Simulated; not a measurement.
Subject: the strain energy of C, cell A over cell B. The value is E(A) − E(B), in meV per atom.

A: C (diamond stretched along a body diagonal of its cubic cell, here the c axis, which lowers the symmetry to R-3m), 24 atoms in the cell, strained: lattice held at the given values, k-point mesh 7×7×5 on the run's own vectors.
```
C
1.0
    5.02055     0.00000     0.00000
   -2.51028     4.34793     0.00000
    0.00000     0.00000     6.53744
C
24
Direct
  0.83333   0.16667   0.33290
  0.00000   0.00000   0.25043
  0.83333   0.66667   0.33290
  0.33333   0.16667   0.58377
  0.00000   0.00000   0.99957
  0.83333   0.16667   0.58377
  0.33333   0.16667   0.33290
  0.83333   0.66667   0.58377
  0.16667   0.83333   0.66623
  0.33333   0.66667   0.58377
  0.16667   0.33333   0.66623
  0.66667   0.83333   0.91710
  0.33333   0.66667   0.33290
  0.16667   0.83333   0.91710
  0.66667   0.83333   0.66623
  0.16667   0.33333   0.91710
  0.50000   0.50000   0.99957
  0.66667   0.33333   0.91710
  0.50000   0.00000   0.99957
  0.00000   0.50000   0.25043
  0.66667   0.33333   0.66623
  0.50000   0.50000   0.25043
  0.00000   0.50000   0.99957
  0.50000   0.00000   0.25043
```

B: C (diamond, Fd-3m), 8 atoms in the cell, strained: lattice held at the given values, k-point mesh 8×8×8 on the run's own vectors.
```yaml
crystal:
  lattice:
    - [3.56075, 0.00000, 0.00000]
    - [0.00000, 3.56075, 0.00000]
    - [0.00000, 0.00000, 3.56075]
  atoms:
    - { symbol: C, position: [0.50000, 0.00000, 0.50000] }
    - { symbol: C, position: [0.25000, 0.25000, 0.25000] }
    - { symbol: C, position: [0.50000, 0.50000, 0.00000] }
    - { symbol: C, position: [0.25000, 0.75000, 0.75000] }
    - { symbol: C, position: [0.00000, 0.00000, 0.00000] }
    - { symbol: C, position: [0.75000, 0.25000, 0.75000] }
    - { symbol: C, position: [0.00000, 0.50000, 0.50000] }
    - { symbol: C, position: [0.75000, 0.75000, 0.25000] }
```

Computed with an electronic-structure code (plane waves, PAW), its PAW set soft_1, cutoff 420 eV, 500 eV for r2SCAN. The structures are at rest with PBE, within the held lattices; other levels are single points on them. HSE06 runs on coarser k-point meshes, mended by the PBE difference between the two meshes. Neutral cells; Fermi-Dirac smearing of at most 0.05 eV in the solids, energies taken to zero width. The lattices are those relaxed with PBE or held as stated, so at other levels the solids can be strained, which adds to the spread. Larger cells are relaxed from a start prepared with the learned potential CHGNet till forces fall under 0.03 eV/Å, which some starts already meet. A dispersion term (D3(BJ), or D4 for r2SCAN) was computed beside these levels and is taken off wherever the name lacks it. Space groups of crystals are read within 0.01 Å. No zero-point or thermal terms. No structure search was made; lower ones may exist. No phonons were computed, so the higher form may be unstable once its symmetry is let go.

Question: Give the value at the level r2SCAN.

Answer: 68 meV/atom for A less B, so C (diamond, Fd-3m) (B) lies lower.

Question: How does the value move with the functional?

Answer: 
| Method | value (meV/atom) | less r2SCAN |
|---|---|---|
| PBE | 59 | -9 |
| HSE06 | 79 | 11 |

The levels shown span 20 meV/atom, from PBE (59) to HSE06 (79).

The program is a first-principles code.
